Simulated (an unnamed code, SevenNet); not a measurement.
**IrGe₄ (P3₁21, No. 152, 15 atoms in the cell; start mp-489): properties by level of theory**

```tsv
level (code)	equilibrium lattice constant a (Å)	lattice parameter c (Å)	enthalpy of formation (eV/atom)
SevenNet-l3i5	6.287	7.914	-0.180
PBEsol (unnamed code)	6.199	7.793	-0.219
PBE-D4 (unnamed code)	6.208	7.813	-0.202
r²SCAN-D4 (unnamed code)	6.209	7.783	-0.134
```

Caveats: the relaxation could not lower the start's symmetry, so the cell can be a saddle point above a distorted one (SevenNet-l3i5, PBEsol, PBE-D4, r²SCAN-D4). The unnamed code's density-functional and Hartree–Fock values are scalar-relativistic unless marked +SOC, with PAW data made under PBE.

Computed values are for the static lattice.

A start named mp-… is a Materials Project structure, which need not be a measured phase.

The unnamed code is a first-principles code.
